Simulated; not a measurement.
wurtzite GaN, (10-10) cell, strained to ZnO +1.0% (held in plane at the lattice of ZnO strained by +1 %): strain +2.93 and +1.96 % in plane, -1.43 % along the normal after relaxing.

```
CELL_PARAMETERS angstrom
      3.31228     0.00000     0.00000
      0.00000     5.34674     0.00000
      0.00000     0.00000     5.49408
ATOMIC_POSITIONS crystal
  Ga 0.00000 0.00040 0.00088
  N  0.00000 0.37560 0.00414
  Ga 0.50000 0.50040 0.16579
  N  0.50000 0.87560 0.16253
  Ga 0.50000 0.00040 0.50088
  N  0.50000 0.37560 0.50414
  Ga 0.00000 0.50040 0.66579
  N  0.00000 0.87560 0.66253
```

Levels used, each named beside its values: PBE (plane waves to 420 eV, PAW); r2SCAN (plane waves to 500 eV, PAW); PBE with spin-orbit coupling (plane waves to 420 eV, PAW); HSE06 (plane waves to 420 eV, PAW); HSE06 with spin-orbit coupling (plane waves to 420 eV, PAW). Geometries and values that name no level are of the first. Values not marked SOC have no spin–orbit coupling; PBE gaps are too small against experiment. Its k-point mesh 9×6×6, Fermi–Dirac width 0.01 eV. HSE06 ran on meshes of its own (6×4×4, 5×3×3); its edges and gaps are taken over the mesh and over extra points off it, mostly where PBE has its edges.

All levels ran on one geometry.

```tsv
level	mesh	gap (eV)	valence edge over the mean potential (eV)	conduction edge (eV)
PBE	9×6×6	1.32	3.93	5.25
r2SCAN	9×6×6	1.71	3.66	5.37
HSE06	6×4×4	…	…	…
PBE+SOC	9×6×6	1.32	3.93	5.25
HSE06+SOC	5×3×3	…	…	…
```

Problem. Complete the blanks.

Solution. 
- HSE06, gap (eV): 2.52
- HSE06, valence edge over the mean potential (eV): 3.13
- HSE06, conduction edge (eV): 5.65
- HSE06+SOC, gap (eV): 2.52
- HSE06+SOC, valence edge over the mean potential (eV): 3.14
- HSE06+SOC, conduction edge (eV): 5.65
